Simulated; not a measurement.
The parent structure is BeTe in the zinc blende structure (space group F-43m, No. 216; a = 5.664 Å). Axes: x, y, z lie along the cube axes.

All numbers come from an electronic-structure code, PBE, PAW, cutoff 420 eV, spin-orbit coupling left out.

One thing is altered: uniaxial strain ε_zz = −2.50 %, all other strain components held at zero; the atoms relax in the strained cell.

### Question
Predict the stress tensor and what it implies for the stiffness.

### Answer
Stress of the strained cell less that of the base (GPa, compression positive):
```
   1.01    0.00    0.00
   0.00    1.01    0.00
   0.00    0.00    2.49
```

Then −Δσ_ii/ε with ε = -0.0250 gives secant stiffness values (nonlinear terms included at this strain): C33 ≈ 99 GPa, C13 ≈ 40 GPa and C23 ≈ 40 GPa.

As a check, the harmonic strain energy −½ V₀ Δσ:ε is 4.4 meV/atom; the computed energy rise is 4.4 meV/atom.

Whether these cells are dynamically stable was not tested.
